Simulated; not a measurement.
Starting structure for H on the (100) surface of silicon (p(2x2) alternately buckled dimers; a constructed slab, bottom: dihydride, held), one in a cell of 60 Å², started at the site 'over Si at depth 1.5 Å'.

```yaml
crystal:
  lattice:
    - [7.73575, 0.00000, 0.00000]
    - [0.00000, 7.73575, 0.00000]
    - [0.00000, 0.00000, 30.00000]
  atoms:
    - { symbol: Si, position: [0.25000, 0.00000, 0.35325] }
    - { symbol: Si, position: [0.75000, 0.00000, 0.35325] }
    - { symbol: Si, position: [0.25000, 0.50000, 0.35325] }
    - { symbol: Si, position: [0.75000, 0.50000, 0.35325] }
    - { symbol: Si, position: [0.25000, 0.25000, 0.39883] }
    - { symbol: Si, position: [0.75000, 0.25000, 0.39883] }
    - { symbol: Si, position: [0.25000, 0.75000, 0.39883] }
    - { symbol: Si, position: [0.75000, 0.75000, 0.39883] }
    - { symbol: Si, position: [0.99745, 0.25008, 0.44428] }
    - { symbol: Si, position: [0.50255, 0.24992, 0.44428] }
    - { symbol: Si, position: [0.99745, 0.74992, 0.44428] }
    - { symbol: Si, position: [0.50255, 0.75008, 0.44428] }
    - { symbol: Si, position: [0.99072, 0.00000, 0.48972] }
    - { symbol: Si, position: [0.50249, 0.00000, 0.48983] }
    - { symbol: Si, position: [0.99751, 0.50000, 0.48983] }
    - { symbol: Si, position: [0.50928, 0.50000, 0.48972] }
    - { symbol: Si, position: [0.24575, 0.00000, 0.53172] }
    - { symbol: Si, position: [0.74572, 0.00000, 0.53876] }
    - { symbol: Si, position: [0.25425, 0.50000, 0.53172] }
    - { symbol: Si, position: [0.75428, 0.50000, 0.53876] }
    - { symbol: Si, position: [0.25000, 0.25000, 0.57617] }
    - { symbol: Si, position: [0.75000, 0.25000, 0.58573] }
    - { symbol: Si, position: [0.25000, 0.75000, 0.57617] }
    - { symbol: Si, position: [0.75000, 0.75000, 0.58573] }
    - { symbol: Si, position: [0.01388, 0.23498, 0.62742] }
    - { symbol: Si, position: [0.48612, 0.26502, 0.62742] }
    - { symbol: Si, position: [0.01388, 0.76502, 0.62742] }
    - { symbol: Si, position: [0.48612, 0.73498, 0.62742] }
    - { symbol: Si, position: [0.08215, 0.00000, 0.67655] }
    - { symbol: Si, position: [0.36983, 0.00000, 0.65093] }
    - { symbol: Si, position: [0.13017, 0.50000, 0.65093] }
    - { symbol: Si, position: [0.41785, 0.50000, 0.67655] }
    - { symbol: H, position: [0.39698, 0.00000, 0.32167] }
    - { symbol: H, position: [0.10302, 0.00000, 0.32167] }
    - { symbol: H, position: [0.89698, 0.00000, 0.32167] }
    - { symbol: H, position: [0.60302, 0.00000, 0.32167] }
    - { symbol: H, position: [0.39698, 0.50000, 0.32167] }
    - { symbol: H, position: [0.10302, 0.50000, 0.32167] }
    - { symbol: H, position: [0.89698, 0.50000, 0.32167] }
    - { symbol: H, position: [0.60302, 0.50000, 0.32167] }
    - { symbol: H, position: [0.01388, 0.23498, 0.70255] }
```

Computed with PBE (plane waves to 420 eV, PAW).

Model: 41-atom slab, 10.6 Å thick at the start with caps and adatoms under the adsorbate (thin: gaps and levels are the slab's own), 3x3x1 mesh, Fermi-Dirac 0.01 eV, dipole correction, 20 atoms held, the rest relaxed; no symmetry held; spin-polarised, no spin-orbit, no U, no dispersion correction. Held atoms (counted from 1): 1, 2, 3, 4, 5, 6, 7, 8, 9, 10, 11, 12, 33, 34, 35, 36, 37, 38, 39, 40.

### Question
Which atoms move most when this structure relaxes, how far, and what energy is gained?

### Answer
the energy falls by 2.25 eV. The run ends with a moment of 0.3 μB a cell, a value that depends on the mesh. At the end it is bonded to Si. In PBE it is, or lies within 0.03 eV of, the lowest of the starts that converged. Moves over a fifth of the largest (Å, atoms counted from 1):

| atom | Δx | Δy | Δz |
|---|---|---|---|
| H41 | 0.19 | -1.81 | 0.35 |
| Si30 | 0.29 | 0.00 | 0.25 |

Path of the relaxation:

```tsv
step	E − E_final (eV)	largest force component (eV/Å)
1	2.246	1.195
3	1.391	1.446
4	1.058	1.145
6	0.479	0.988
7	0.295	0.746
9	0.066	0.337
10	0.021	0.168
13	0.000	0.027
```
